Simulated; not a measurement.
NaCl: strain along the normal

NaCl (rock salt, Fm-3m, 21.969 Å³/atom at rest) under an equal strain ε in the (001) plane with the normal axis free, as in a coherent film. PBEsol in a plane-wave DFT program (PAW, default set), 420 eV, 10×10×10 Γ-centred mesh, Fermi-Dirac smearing 0.05 eV; ions are relaxed within the symmetry of each cell.

Here s stands for strain and y for normal strain.

```
strain (%)  normal strain (%)
----------  -----------------
-3.00                       ?
-1.50                    0.66
-1.00                    0.44
-0.50                    0.24
0.00                     0.00
0.50                    -0.19
1.00                    -0.39
1.50                    -0.59
```

Taking a straight line for y over the 7 complete rows: Means: s 0, y 0.024. About the means, the sum of products is -2.9200 and the sum of squares of s is 7.0000; the slope is their ratio. Least squares gives y = 0.024 - 0.4171·s. Residuals (row less fit): 0.010, -0.001, 0.007, -0.024, -0.005, 0.003, 0.012; standard error 0.014 (degrees of freedom: 5). The slope, -0.42 ± 0.01, is the elastic response of the normal axis, −2C12/C11 for this plane.

Problem. Estimate the missing y (s = -3.00); what did the run itself give?

Solution. y = 0.024 - 0.4171 × (-3.0) = 1.275%. The calculation gives 1.34%, 0.065% above the prediction (3.4 % of the range of y in the table). The row lies outside the fitted rows, so this is an extrapolation. From the scatter of the fitted rows alone, a prediction at this place has a standard error of 0.021%, so the miss is 3.1 times that.

One order more, fitted to all 13 runs of the series, follows each to about 0.01, far less than the miss, which is thus mostly the next term of a smooth law. Rows are the converged runs of the series near zero and its far end; series whose fitted rows scatter by over a few per cent of the range, as at a crossing or softening among them, aren't shown in this form. Most that stay on the fit to the last digits aren't either.
